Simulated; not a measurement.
**AlN, thickness series**

Take AlN in the zinc blende structure (space group F-43m, No. 216; a = 4.403 Å) as the base. Axes: x, y, z lie along the cube axes.

Free-standing slabs (2 atom(s) a layer) normal to [110] with 15 Å of vacuum; in-plane cell held at bulk.

Computed with PBE/PAW, scalar-relativistic without spin-orbit coupling, earlier PAW set.

Notes on the quantities. excess energy per area of both faces: slab less bulk energy over the cell's area: twice a surface energy.

| variant | excess energy per area of both faces | thickness between the outermost nuclei | band gap | gap character |
|---|---|---|---|---|
| base | – | – | 3.31 eV | – |
| 1 layer | – | – | 1.21 eV | indirect, U → Γ |
| 2 layers | ? | 1.46 Å | 2.86 eV | indirect, k = (0.182, 3/8, 0) in the run's primitive reciprocal basis → Γ |
| 3 layers | 4.62 J/m² | 3.11 Å | 1.59 eV | indirect, X → Γ |
| 4 layers | 4.40 J/m² | 4.64 Å | 2.45 eV | ? |
| 5 layers | 4.46 J/m² | 6.20 Å | ? | indirect, U → Γ |
| 6 layers | 4.45 J/m² | 7.76 Å | 2.57 eV | indirect, k = (0.455, 3/8, 0) in the run's primitive reciprocal basis → Γ |
| 7 layers | 4.45 J/m² | 9.31 Å | 2.53 eV | indirect, U → Γ |

**Question.** Complete the table.

**Answer.** 
- 2 layers, excess energy per area of both faces: 3.53 J/m²
- 4 layers, gap character: indirect, k = (0.364, -1/2, 0) in the run's primitive reciprocal basis → Γ
- 5 layers, band gap: 2.28 eV

Slab and bulk use different k-meshes, which limits the precision of the excess energy. No phonon test of stability was made. This is not the structure that AlN has at room temperature and ambient pressure. Labels are those of the standard path for the cell's own space group.
